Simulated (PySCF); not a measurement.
PySCF 2.14.0, unrestricted PBE0/def2-svp, df: Mn(OH)2(NH3)2 ([NH3]->[Mn](<-[NH3])([OH])[OH]), charge 0, multiplicity 6, 13 atoms. The geometry is a generated start, not checked to be a minimum at this level.

```json
{
  "task": "energy",
  "method": "pbe0",
  "basis": "def2-svp",
  "mol.max_memory": "16000 MB",
  "mf.max_cycle": "100",
  "mf.diis_space": "8 (default)",
  "mf.grids.level": "3 (default)",
  "basis functions (base settings)": "127",
  "grid points (base settings)": "155336"
}
```

Machine: one whole node, Arm Neoverse V2, 96 cores on 1 socket, no SMT, 1 L3 cache group.

Each time is the median wall time of two to five repeats, run one at a time on the otherwise empty machine; start-up is included. Processes are pinned to neighbouring cores unless said otherwise. The build: PyPI wheel: OpenMP (GNU), a bundled serial OpenBLAS 0.3.3 under its C layer, NumPy's threaded OpenBLAS held to generic ARMv8 kernels, libcint, Libxc; another build can shift the numbers. Scratch files lie in a memory file system.

All on 16 threads, 1 BLAS thread. Base settings, kept where nothing else is said: two_electron_scheme = density fitting, mf.init_guess = minao (default), mf.conv_tol = 1e-09 (default), mf.DIIS = CDIIS (default). The candidates, on 16 cores each, agree within 1.0 meV/atom in energy, 0.050 in <S²>:
A. mf.init_guess = sap
B. mf.init_guess = huckel
C. mf.conv_tol = 1e-05 Hartree
D. mf.DIIS = ADIIS
E. the base settings
F. two_electron_scheme = exact four-centre integrals

### Question
Pick the fastest of these ways to run it.

### Answer
B (mf.init_guess = huckel), 4.4 s. At the other end A takes 3.2× as long.

```csv
candidate,wall time,repeats,Fock builds (products with the orbital Hessian counted alike)
B,4.4 s,3 runs within 1 %,16
C,5.5 s,3 runs within 4 %,21
D,6.1 s,3 runs within 6 %,22
E,6.3 s,3 runs within 1 %,25
F,6.4 s,3 runs within 2 %,25
A,14 s,3 runs within 2 %,62
```

From the slowest to the fastest: The largest move is in exchange-correlation on the grid (vxc): 11 s to 3.1 s. The count of Fock builds goes from 62 to 16.
